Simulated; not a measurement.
Start from TaS2 in the CdI2 type structure (space group P-3m1, No. 164; a = 3.329 Å, c = 5.785 Å; layered, stacked along the Cartesian z axis).

(Cell as relaxed with PBE-D3(BJ).)

Levels (PAW): PBE-D3(BJ) (420 eV, without spin-orbit coupling); r2SCAN+rVV10 (500 eV, without spin-orbit coupling).

Each level relaxes its own structure.

```json
[
 {"base": "volume per atom", "PBE-D3(BJ)": "18.51 Å³", "r2SCAN+rVV10": "19.48 Å³"},
 {"base": "lattice parameter a", "PBE-D3(BJ)": "3.329 Å", "r2SCAN+rVV10": "3.366 Å"},
 {"base": "band gap", "PBE-D3(BJ)": "zero", "r2SCAN+rVV10": "zero"}
]
```

Modification: cell and atoms relaxed at a pressure of 4.5 GPa.

```tsv
quantity	PBE-D3(BJ)	r2SCAN+rVV10
c/a ratio	1.690	[?]
shortest interatomic distance	2.449 Å	[?]
```

Question: Predict the r2SCAN+rVV10 column.

Answer: 
- c/a ratio, r2SCAN+rVV10: 1.701
- shortest interatomic distance, r2SCAN+rVV10: 2.450 Å

PBE-D3(BJ)'s c/a ratio lies 0.011 below r2SCAN+rVV10's. Neither level is exact; r2SCAN+rVV10 is the comparison here, not a measurement.

Load acts through the strain it causes; cell and atoms are relaxed under it. No phonon test of stability was made. The final runs are not spin-polarised. An odd electron count without spin: TaS2.
